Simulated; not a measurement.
Consider the following.

```xyz
2
Lattice="0.0074 2.4261 2.4132 2.4261 0.0074 2.4132 2.4335 2.4335 0.0000" Properties=species:S:1:pos:R:3 pbc="T T T"
Be     0.0000     0.0000    -0.0017
S      3.6503     3.6503     3.6215
```

All values below come from PBEsol with spin-orbit coupling, rigid bands (plane waves, PAW). Condition of this run: uniaxial stress along [110] of -1 GPa (compression positive) (the target of the relaxation). How the cell was made: cell and atoms relaxed with PBEsol, then loaded as said.

Question: What conductivity effective mass do dilute holes have at 300 K?

Answer: 0.77 (x), 0.77 (y), 0.75 (z) mₑ, from the diagonal of the conductivity tensor along the cube axes. The plane isn't isotropic: the tensor has a sizeable negative xy element, so holes are heavier along the stress axis [110] and lighter along [1-10].

Question: Predict the electron conductivity mass (n e² τ/σ) at 300 K, by direction if it differs.

Answer: 0.32 (x), 0.32 (y), 0.54 (z) mₑ.

Question: And the band gap?

Answer: 2.84 eV at this level; semilocal functionals usually fall short of the measured gap.

Rigid bands, one relaxation time for all states, no polarons.
